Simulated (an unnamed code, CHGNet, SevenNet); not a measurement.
**BeF₂ (P3₁21, No. 152): lattice parameter c by level of theory**

No measured value is used here.

Q: Put these levels in order of the lattice parameter c that they give for BeF₂ (P3₁21, No. 152), smallest first: CHGNet-r²SCAN (CHGNet), HSE06 (unnamed code), LDA (unnamed code), PBE-D3(BJ) (unnamed code), SevenNet-0 (SevenNet).

A: LDA (5.040 Å), CHGNet-r²SCAN (5.124 Å), PBE-D3(BJ) (5.190 Å), HSE06 (5.237 Å), SevenNet-0 (5.325 Å)

Cutoffs and k meshes differ between the levels. The unnamed code's density-functional and Hartree–Fock values are scalar-relativistic unless marked +SOC, with PAW data made under PBE.

Machine-learned potentials (CHGNet-r²SCAN, SevenNet-0) are trained on DFT data, which may include these solids.
